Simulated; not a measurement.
## Sr, alloy series

The reference is Sr in the fcc (Cu type) structure (space group Fm-3m, No. 225; a = 5.923 Å).

The other end (x = 1) is Ca in the fcc (Cu type) structure (space group Fm-3m, No. 225): 40.58 Å³/atom, gap zero.

Ca replaces a fraction x of Sr; each row is one arrangement (x, atoms in the cell, starting space group or random), fully relaxed.

Level of theory: PBEsol, PAW, 420 eV (spin-orbit coupling left out), earlier PAW set.

Notes on the quantities. mixing energy: to 0.01 eV only: unlike meshes or grids.

| change | mixing energy | volume per atom |
|---|---|---|
| base | – | 51.94 Å³ |
| x(Ca) = 0.25, 4 atoms, C2/m | +0.01 eV/atom | 48.93 Å³ |
| x(Ca) = 0.25, 4 atoms, R-3m | +0.02 eV/atom | 48.98 Å³ |
| x(Ca) = 0.5, 4 atoms, P4/nmm | +0.01 eV/atom | 46.06 Å³ |
| x(Ca) = 0.5, 4 atoms, R-3m | +0.02 eV/atom | 46.05 Å³ |
| x(Ca) = 0.5, 4 atoms, Pmmn | +0.01 eV/atom | 45.93 Å³ |
| x(Ca) = 0.667, 3 atoms, I4/mmm | +0.01 eV/atom | 44.19 Å³ |
| x(Ca) = 0.75, 4 atoms, C2/m | +0.01 eV/atom | 43.25 Å³ |

These are small ordered cells, not random alloys; other orderings at the same x differ. Stability against distortions was not tested.
